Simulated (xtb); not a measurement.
xtb 6.7.1, GFN2-xTB: Zr(OH)(OMe)(NMe2)2 (C[O][Zr]([OH])([N](C)C)[N](C)C), 26 atoms. The geometry is a generated start, not checked to be a minimum at this level.

* **run flags**: --grad
* **method**: GFN2-xTB
* **--acc**: 1 (default)
* **--etemp (K)**: 300 (default)
* **basis functions**: 62
* **valence electrons**: 62

```xyz
26

Zr     0.5022     0.1605    -0.0259
O      2.0905     0.4429     0.9987
H      2.9192     0.4496     0.5002
O      1.0030     0.3593    -1.8582
C      0.2035    -0.2394    -2.8281
H     -0.2425     0.5264    -3.4859
H      0.8091    -0.9076    -3.4634
H     -0.6190    -0.8366    -2.3734
N     -1.0129     1.3913     0.5296
C     -1.4844     2.1947    -0.5901
C     -0.5392     2.2728     1.5904
H     -2.2966     2.8706    -0.2668
H     -0.6805     2.8314    -1.0268
H     -1.8868     1.5348    -1.3693
H      0.2650     2.9611     1.2419
H     -1.3654     2.9013     1.9700
H     -0.1551     1.6689     2.4240
N     -0.1386    -1.7371     0.3086
C     -0.4530    -1.8522     1.7294
C      0.9605    -2.6442    -0.0143
H     -0.7863    -2.8772     1.9686
H      0.4279    -1.6291     2.3732
H     -1.2687    -1.1585     1.9731
H      1.8604    -2.4570     0.6161
H      0.6563    -3.6931     0.1521
H      1.2314    -2.5337    -1.0738
```

Charge 0 and multiplicity 1 are set for this test and not shown to be the ground state.

One run each on 1 thread. Values of broydamp tried: 0.02, 0.05, 0.1, 0.2, 0.4 (default), 0.6, 0.8, 1.

### Question
Which value of broydamp needs the fewest SCC iterations, and what happens away from it?

### Answer
Fewest SCC iterations, within one of each other: 0.2 with 14, 0.4 (default) with 13, 0.6 with 14, 0.8 with 14, 1 with 14. The count rises to 22 at 0.02. All converge to one solution.

```json
[
 {"broydamp": "0.02", "SCC iterations": "22", "end": "same solution"},
 {"broydamp": "0.05", "SCC iterations": "18", "end": "same solution"},
 {"broydamp": "0.1", "SCC iterations": "17", "end": "same solution"},
 {"broydamp": "0.2", "SCC iterations": "14", "end": "same solution"},
 {"broydamp": "0.4 (default)", "SCC iterations": "13", "end": "same solution"},
 {"broydamp": "0.6", "SCC iterations": "14", "end": "same solution"},
 {"broydamp": "0.8", "SCC iterations": "14", "end": "same solution"},
 {"broydamp": "1", "SCC iterations": "14", "end": "same solution"}
]
```
